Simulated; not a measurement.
Start of a relaxation of (CdSe)9/(CdTe)1 zinc blende (110) superlattice on CdSe (CdSe held in this type, which need not be the stable form):

```yaml
crystal:
  lattice:
    - [4.38166, 0.00000, 0.00000]
    - [0.00000, 6.19481, 0.00000]
    - [0.00000, 0.00000, 22.15420]
  atoms:
    - { symbol: Cd, position: [0.00000, 0.00000, 0.00000] }
    - { symbol: Se, position: [0.50000, 0.25000, 0.00000] }
    - { symbol: Cd, position: [0.50000, 0.50000, 0.09889] }
    - { symbol: Se, position: [0.00000, 0.75000, 0.09889] }
    - { symbol: Cd, position: [0.00000, 0.00000, 0.19778] }
    - { symbol: Se, position: [0.50000, 0.25000, 0.19778] }
    - { symbol: Cd, position: [0.50000, 0.50000, 0.29667] }
    - { symbol: Se, position: [0.00000, 0.75000, 0.29667] }
    - { symbol: Cd, position: [0.00000, 0.00000, 0.39556] }
    - { symbol: Se, position: [0.50000, 0.25000, 0.39556] }
    - { symbol: Cd, position: [0.50000, 0.50000, 0.49445] }
    - { symbol: Se, position: [0.00000, 0.75000, 0.49445] }
    - { symbol: Cd, position: [0.00000, 0.00000, 0.59334] }
    - { symbol: Se, position: [0.50000, 0.25000, 0.59334] }
    - { symbol: Cd, position: [0.50000, 0.50000, 0.69223] }
    - { symbol: Se, position: [0.00000, 0.75000, 0.69223] }
    - { symbol: Cd, position: [0.00000, 0.00000, 0.79112] }
    - { symbol: Se, position: [0.50000, 0.25000, 0.79112] }
    - { symbol: Cd, position: [0.50000, 0.50000, 0.89556] }
    - { symbol: Te, position: [0.00000, 0.75000, 0.89556] }
```

All values below come from PBE (plane waves to 420 eV, PAW). Spin–orbit coupling is left out. Its k-point mesh 6×4×1, Fermi–Dirac width 0.01 eV.

Held fixed: cell quantities a, b, angles; free forces relaxed under 0.02 eV/Å.

Question: What does it relax into, and how much energy is released?

Answer: The energy falls by 0.137 eV, and the end has space group Pmm2, which the start had and the run cannot lower.

```yaml
crystal:
  lattice:
    - [4.38166, 0.00000, 0.00000]
    - [0.00000, 6.19481, 0.00000]
    - [0.00000, 0.00000, 22.20288]
  atoms:
    - { symbol: Cd, position: [0.00000, 0.00229, 0.00266] }
    - { symbol: Se, position: [0.50000, 0.25032, 0.00009] }
    - { symbol: Cd, position: [0.50000, 0.50188, 0.09858] }
    - { symbol: Se, position: [0.00000, 0.75072, 0.10039] }
    - { symbol: Cd, position: [0.00000, 0.00235, 0.19868] }
    - { symbol: Se, position: [0.50000, 0.25225, 0.19768] }
    - { symbol: Cd, position: [0.50000, 0.50133, 0.29666] }
    - { symbol: Se, position: [0.00000, 0.75135, 0.29703] }
    - { symbol: Cd, position: [0.00000, 0.00178, 0.39556] }
    - { symbol: Se, position: [0.50000, 0.25184, 0.39556] }
    - { symbol: Cd, position: [0.50000, 0.50133, 0.49446] }
    - { symbol: Se, position: [0.00000, 0.75135, 0.49409] }
    - { symbol: Cd, position: [0.00000, 0.00235, 0.59244] }
    - { symbol: Se, position: [0.50000, 0.25225, 0.59344] }
    - { symbol: Cd, position: [0.50000, 0.50188, 0.69254] }
    - { symbol: Se, position: [0.00000, 0.75072, 0.69073] }
    - { symbol: Cd, position: [0.00000, 0.00229, 0.78846] }
    - { symbol: Se, position: [0.50000, 0.25032, 0.79103] }
    - { symbol: Cd, position: [0.50000, 0.46875, 0.89556] }
    - { symbol: Te, position: [0.00000, 0.75265, 0.89556] }
```
